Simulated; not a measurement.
Defect migration in MoN (P-6m2): Mo vacancy, neutral cell. The step: a nearby Mo atom hops onto the vacant site; the atom moves 2.86 Å along (0.99, 0.99, 0.00) of the unit cell; the moving atom starts with neighbours 2 N at 2.17, 2 N at 2.20, 2 N at 2.22 Å and ends with 2 N at 2.17, 2 N at 2.20, 2 N at 2.21 Å. DFT values are from the program (plane-wave PAW, 420 eV unless said) in a cell of 54 host sites, spin-restricted, static, with no finite-size correction. The host's phase is taken as given; its stability against other phases was not computed. Forms of the defect that were not tried may lie lower. For the PBE band: the saddle point's order was not checked, and it lies on a symmetry element of the cell, where a band can be held.

| Level | Forward barrier (eV) | Cost of the band or of the saddle's single point |
|---|---|---|
| CHGNet universal potential (has no charge state), its own band | 1.15 | - |
| PBE, a 2×2×2 k-point mesh shifted by half a step along c, band relaxed | 2.67 | about 50 core-minutes (a rough figure) |
| PBE, a 4×4×4 k-point mesh shifted by half a step along c, same geometries | 2.57 | about 8 core-minutes (a rough figure) |
| r2SCAN at 500 eV, a 2×2×2 k-point mesh shifted by half a step along c, same geometries | [?] | very roughly 2.7 core-minutes |

Problem. Some entries are withheld; supply them.

Solution. 
- r2SCAN at 500 eV, a 2×2×2 k-point mesh shifted by half a step along c, same geometries, Forward barrier (eV): 2.60

The program is an electronic-structure code.
